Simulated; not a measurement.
## A computed series for InAs: response to strain

The parent structure is InAs in the zinc blende structure (space group F-43m, No. 216; a = 6.087 Å). Axes: x, y, z lie along the cube axes.

Strains are applied to the cell, with its lengths along x and y held at the base's values, and any free atomic positions relax.

The values are results of an electronic-structure code, PBEsol, PAW, cutoff 420 eV, without spin-orbit coupling, not measurements.

Notes on the quantities. energy relative to the base: free energy F; pressure: mean of the normal stresses, compression positive.

| change | energy relative to the base | shortest interatomic distance | pressure |
|---|---|---|---|
| base | 0 meV/atom | 2.636 Å | 0.0 GPa |
| uniaxial strain ε_zz = −1.00 % | +0.7 meV/atom | 2.627 Å | 0.6 GPa |
| uniaxial strain ε_zz = −0.50 % | +0.2 meV/atom | 2.631 Å | 0.3 GPa |
| uniaxial strain ε_zz = +0.50 % | +0.2 meV/atom | … | … |
| uniaxial strain ε_zz = +1.00 % | +0.7 meV/atom | 2.645 Å | -0.5 GPa |
| uniaxial strain ε_zz = +1.50 % | +1.5 meV/atom | 2.649 Å | -0.8 GPa |
| uniaxial strain ε_zz = +2.00 % | +2.7 meV/atom | 2.654 Å | -1.1 GPa |
| uniaxial strain ε_zz = +2.50 % | +4.2 meV/atom | 2.658 Å | -1.3 GPa |
| uniaxial strain ε_zz = +3.00 % | +6.1 meV/atom | 2.662 Å | -1.5 GPa |

Question: Some entries are withheld; estimate them.

Answer: 
- uniaxial strain ε_zz = +0.50 %, shortest interatomic distance: 2.640 Å
- uniaxial strain ε_zz = +0.50 %, pressure: -0.3 GPa

PBEsol gives InAs no gap here, though the real material is a semiconductor. The k-point mesh was chosen for an insulator and is coarse for such a gapless state. Whether these cells are dynamically stable was not tested. The final runs are not spin-polarised.
